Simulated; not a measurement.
Step 2 of the relaxation of Er on the In site in zinc-blende InP, charge 0: positions (Å) and forces (eV/Å). These are PBE, PAW (plane waves to 420 eV) values and carry that method's errors. 2×2×2 shifted k-points, spin-polarised from a moment of 3 μB. The relaxation began from host sites, with small random moves. Other starts of this defect can end lower.

```
64
Lattice="11.9200 0.0000 0.0000 0.0000 0.0000 -11.9200 0.0000 11.9200 0.0000" Properties=species:S:1:pos:R:3:forces:R:3 pbc="T T T"
Er    -0.0280    -0.0406    -0.0358   -0.1394    0.0878    0.1818
In     0.0028     3.0294    -3.0146    0.0146    0.0050   -0.0175
In     3.0227     3.0110     0.0274   -0.0640   -0.1010    0.0063
In     3.0249    -0.0199    -3.0131   -0.0068    0.0056    0.0470
P      1.5019     4.4667    -1.4768   -0.0128    0.0205   -0.0490
P      1.4890     1.4809    -4.4554    0.0502    0.0712   -0.0722
P      4.4780     1.4967    -1.4909   -0.0347   -0.0090   -0.0104
P      4.4650     4.4789    -4.4744    0.0336   -0.0249    0.0206
In     0.0001     5.9519     0.0066   -0.0057    0.0512   -0.0048
In     0.0165     8.9075    -3.0185   -0.0433    0.0038    0.0367
In     3.0239     8.9021    -0.0137   -0.0476    0.0409    0.0207
In     2.9774     5.9530    -2.9831   -0.0411   -0.0093    0.0272
P      1.5831    10.3316    -1.5815   -0.0407    0.1826    0.1557
P      1.5092     7.4352    -4.4961   -0.0468   -0.0310    0.0450
P      4.4895     7.4172    -1.5072    0.0248    0.0656    0.0498
P      4.5044    10.4142    -4.5007   -0.0756    0.0420    0.0591
In     0.0029     0.0054    -5.9655   -0.0095   -0.0178   -0.0107
In     0.0197     3.0196    -8.9049    0.0234   -0.0940   -0.0909
In     2.9751     2.9825    -5.9454   -0.0009   -0.0832    0.0314
In     3.0153     0.0130    -8.9052   -0.0296    0.0245   -0.0122
P      1.5159     4.4935    -7.4262   -0.1173   -0.0260   -0.0041
P      1.5730     1.5558   -10.3474   -0.2787   -0.1540   -0.2844
P      4.4896     1.5130    -7.4251   -0.0068   -0.0750   -0.0196
P      4.4950     4.4993   -10.4146    0.0035   -0.0281   -0.0075
In     0.0050     5.9528    -5.9528   -0.0148   -0.0195    0.0319
In    -0.0193     8.8779    -8.8801   -0.0326    0.0951   -0.1229
In     2.9857     8.9403    -5.9675   -0.0297    0.0662   -0.0116
In     2.9829     5.9653    -8.9353   -0.0179    0.0586   -0.0739
P      1.4921    10.4247    -7.4575   -0.0224    0.0041    0.0551
P      1.4924     7.4547   -10.4308   -0.0050   -0.0498    0.0563
P      4.4646     7.4472    -7.4430    0.0546   -0.0045   -0.0317
P      4.4697    10.4286   -10.4214    0.0258   -0.0140   -0.0372
In     5.9605     0.0037     0.0065   -0.0015   -0.0071   -0.0068
In     5.9558     2.9950    -2.9852   -0.0474   -0.0310    0.0228
In     8.9010     3.0243    -0.0237    0.0927   -0.1410    0.0137
In     8.8973     0.0231    -3.0241    0.0757    0.0172    0.0731
P      7.4303     4.5003    -1.5059   -0.0345   -0.0055    0.0172
P      7.4246     1.5186    -4.4984    0.0161   -0.0530    0.0217
P     10.3507     1.6064    -1.6092    0.0590   -0.3024    0.3617
P     10.4066     4.4964    -4.4821    0.1212   -0.0222   -0.0344
In     5.9666     5.9639     0.0026   -0.0111    0.0161    0.0295
In     5.9616     8.9332    -2.9806   -0.0019    0.0353    0.0193
In     8.8854     8.8974     0.0033    0.1023    0.0938   -0.0003
In     8.9352     5.9728    -2.9791    0.0613    0.0839    0.0328
P      7.4431    10.4349    -1.4996    0.0215   -0.0047    0.0289
P      7.4472     7.4569    -4.4704   -0.0065   -0.0638    0.0044
P     10.4360     7.4580    -1.4854   -0.0391   -0.0623   -0.0471
P     10.4350    10.4393    -4.4617   -0.0433   -0.0352   -0.0664
In     5.9660     0.0046    -5.9638   -0.0438    0.0378    0.0021
In     5.9664     2.9895    -8.9347   -0.0179   -0.0363   -0.0325
In     8.9388     2.9903    -5.9679    0.0473   -0.0285   -0.0105
In     8.8864    -0.0135    -8.8897    0.1429   -0.0230   -0.1321
P      7.4446     4.4749    -7.4454    0.0076    0.0058    0.0019
P      7.4510     1.4983   -10.4264    0.0178   -0.0010   -0.0096
P     10.4277     1.4989    -7.4554   -0.0069   -0.0241    0.0280
P     10.4211     4.4641   -10.4292    0.0477    0.0175    0.0265
In     5.9592     5.9629    -5.9591    0.0027    0.0263    0.0161
In     5.9516     8.9373    -8.9282   -0.0358   -0.0089   -0.0422
In     8.9388     8.9437    -5.9459    0.0684    0.0195    0.0644
In     8.9370     5.9484    -8.9349    0.0173   -0.0024   -0.0210
P      7.4240    10.4050    -7.4165    0.0102    0.0805   -0.0318
P      7.4323     7.4324   -10.4054   -0.0660   -0.0441   -0.0450
P     10.4020     7.4084    -7.4038    0.0702    0.0604   -0.0722
P     10.3155    10.3071   -10.3221    0.2668    0.3185   -0.1763
```

The cell's energy here lies 0.092 eV above the relaxed end, reached after 5 steps.
